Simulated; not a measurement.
InSb: response to strain

Take InSb in the zinc blende structure (space group F-43m, No. 216; a = 6.5191 Å) as the base. Axes: x, y, z lie along the cube axes.

Strains are applied to the cell and any free atomic positions relax; under biaxial strain the out-of-plane vector relaxes too.

Calculations: PBEsol (PAW, spin-orbit coupling left out).

Notes on the quantities. pressure: mean of the normal stresses, compression positive; energy relative to the base: free energy F.

```csv
variant,pressure,energy relative to the base,volume per atom,space group
base,0.0 GPa,0 meV/atom,34.63 Å³,F-43m (No. 216)
"biaxial strain −2.39 %, plane normal [001], relaxed out of plane",1.0 GPa,+7.5 meV/atom,33.85 Å³,I-4m2 (No. 119)
"biaxial strain −1.32 %, plane normal [110], relaxed out of plane",0.7 GPa,+3.1 meV/atom,34.06 Å³,Imm2 (No. 44)
"biaxial strain −0.89 %, plane normal [111], relaxed out of plane",0.5 GPa,+1.5 meV/atom,34.20 Å³,R3m (No. 160)
isotropic strain −0.34 %,0.4 GPa,+0.5 meV/atom,34.28 Å³,F-43m (No. 216)
uniaxial strain ε_yy = +1.61 %,-0.7 GPa,+1.7 meV/atom,35.19 Å³,I-4m2 (No. 119)
uniaxial strain ε_yy = +1.68 %,-0.7 GPa,___,35.21 Å³,I-4m2 (No. 119)
tensor shear ε_xy = +0.44 %,0.0 GPa,+0.2 meV/atom,34.63 Å³,Imm2 (No. 44)
```

**Question.** What belongs in the blanks?

**Answer.** 
- uniaxial strain ε_yy = +1.68 %, energy relative to the base: +1.9 meV/atom

Whether these cells are dynamically stable was not tested. The final runs are not spin-polarised.
